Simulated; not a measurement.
Time series of an NVE run of CaF2 (fluorite type), cell Ca32F64, started from the crystal [in the run: the framework stayed ordered while some atoms moved; density 2.68 g/cm³, volume +19 % from the start crystal's]. Calculation: PBE (plane waves, PAW). Free energies are counted from the first row's. On the run's last frame a denser k-mesh moved the forces by 0.001 eV/Å rms, the static pressure by -0.01 GPa and the free energy by 0 meV/atom, which is about how far such values are converged in k-points alone.

| t (fs) | F − F0 (eV) | E_kin (eV) | P (GPa) | gap at the supercell's Γ (eV) |
|---|---|---|---|---|
| 0.0 | 0.000 | 15.088 | 0.15 | 4.48 |
| 112.5 | -0.563 | 15.650 | -0.94 | 4.76 |
| 225.0 | -1.116 | 16.201 | -0.76 | 5.00 |
| 337.5 | 0.317 | 14.771 | 0.31 | 4.49 |
| 450.0 | 0.660 | 14.430 | -0.84 | 4.41 |
| 562.5 | -0.588 | 15.674 | 0.27 | 4.54 |
| 675.0 | -1.272 | 16.359 | -0.88 | 4.75 |
| 787.5 | 0.992 | 14.097 | -0.82 | 4.59 |
| 900.0 | 0.908 | 14.179 | 0.29 | 4.40 |
| 1012.5 | 0.031 | 15.057 | -0.59 | 4.79 |
| 1125.0 | 1.258 | 13.830 | 0.20 | 4.47 |
| 1237.5 | 0.600 | 14.489 | -0.16 | 4.02 |
| 1350.0 | 0.756 | 14.334 | -0.49 | 3.80 |
| 1462.5 | -1.523 | 16.608 | -0.72 | 5.07 |
| 1575.0 | -0.226 | 15.313 | -0.55 | 4.49 |
| 1687.5 | 1.403 | 13.687 | -0.05 | 4.14 |
| 1800.0 | -0.788 | 15.874 | -0.07 | 5.03 |
| 1912.5 | 0.976 | 14.114 | -0.46 | 4.87 |
| 2025.0 | 0.664 | 14.426 | -0.05 | 4.71 |
| 2137.5 | -0.817 | 15.903 | -0.66 | 4.94 |
| 2250.0 | -0.958 | 16.044 | -0.62 | 4.20 |
| 2362.5 | -0.386 | 15.473 | -0.08 | 4.61 |
| 2475.0 | -0.056 | 15.144 | -0.20 | 4.80 |
| 2587.5 | 0.066 | 15.024 | -0.06 | 4.54 |
| 2700.0 | -0.027 | 15.117 | -0.40 | 4.92 |
| 2812.5 | 0.119 | 14.967 | 0.16 | 4.92 |
| 2925.0 | 0.134 | 14.953 | 0.68 | 4.93 |
| 3037.5 | -0.472 | 15.559 | -0.11 | 4.76 |
| 3150.0 | -0.592 | 15.682 | -0.62 | 4.47 |
| 3262.5 | 1.761 | 13.329 | -0.18 | 4.18 |
| 3375.0 | 0.712 | 14.378 | -0.09 | 4.84 |
| 3487.5 | -1.151 | 16.240 | 0.17 | 4.72 |
| 3600.0 | -0.141 | 15.230 | 0.61 | 4.59 |
| 3712.5 | -1.478 | 16.566 | -0.44 | 4.74 |
| 3825.0 | 0.031 | 15.059 | -0.13 | 4.29 |
| 3937.5 | -1.665 | 16.753 | -0.07 | 4.61 |
| 4050.0 | -2.453 | 17.539 | -0.61 | 4.75 |
| 4162.5 | -2.655 | 17.738 | -1.33 | 4.82 |
| 4275.0 | -0.703 | 15.791 | 0.34 | 4.80 |
| 4387.5 | -1.012 | 16.100 | 0.23 | 4.89 |
| 4500.0 | -0.307 | 15.396 | -0.08 | 4.73 |
| 4612.5 | -1.024 | 16.112 | 0.04 | 4.54 |
| 4725.0 | -0.416 | 15.504 | 0.07 | 4.73 |
| 4837.5 | -1.064 | 16.149 | -0.30 | 4.76 |
| 4950.0 | -1.215 | 16.301 | -0.08 | 4.92 |
| 5062.5 | -2.960 | 18.047 | -0.44 | 4.80 |
| 5175.0 | -0.344 | 15.433 | -0.50 | 4.85 |
| 5287.5 | 0.236 | 14.854 | -0.09 | 4.14 |
| 5400.0 | -1.473 | 16.564 | -0.73 | 4.98 |
| 5512.5 | -0.928 | 16.015 | -0.20 | 5.09 |
| 5625.0 | -1.398 | 16.488 | -1.23 | 4.52 |
| 5737.5 | -1.307 | 16.397 | -0.51 | 4.56 |
| 5850.0 | -0.654 | 15.745 | -0.78 | 4.54 |
| 5962.5 | -0.927 | 16.018 | -0.43 | 4.31 |
| 6075.0 | -3.685 | 18.772 | -0.66 | 4.70 |
| 6187.5 | 0.558 | 14.533 | 0.95 | 4.53 |
| 6300.0 | -2.129 | 17.218 | -0.62 | 4.75 |
| 6412.5 | -0.514 | 15.606 | 0.26 | 4.49 |
| 6525.0 | -1.763 | 16.850 | -0.02 | 4.69 |
| 6637.5 | -0.274 | 15.365 | 0.17 | 4.71 |
| 6750.0 | -2.891 | 17.979 | -0.80 | 5.05 |
| 6862.5 | 1.011 | 14.081 | -0.29 | 4.34 |
| 6975.0 | 0.484 | 14.610 | -0.02 | 4.33 |
| 7087.5 | -1.705 | 16.796 | -0.48 | 5.02 |
| 7200.0 | 0.410 | 14.682 | -0.13 | 4.70 |
| 7312.5 | -1.184 | 16.273 | -0.02 | 4.34 |
| 7425.0 | -0.622 | 15.714 | -0.03 | 4.75 |

Problem. Estimate the mean temperature and pressure of the run and judge its energy conservation.

Solution. With 3N − 3 = 285 degrees of freedom, T = 2⟨E_kin⟩/((3N − 3)k_B) = 1271 ± 15 K over all steps; mean pressure -0.22 ± 0.06 GPa; F + E_kin drifts by 0.00 meV/atom per ps, negligible against the kinetic energy. The gap at the supercell's Γ point averages 4.62 eV.
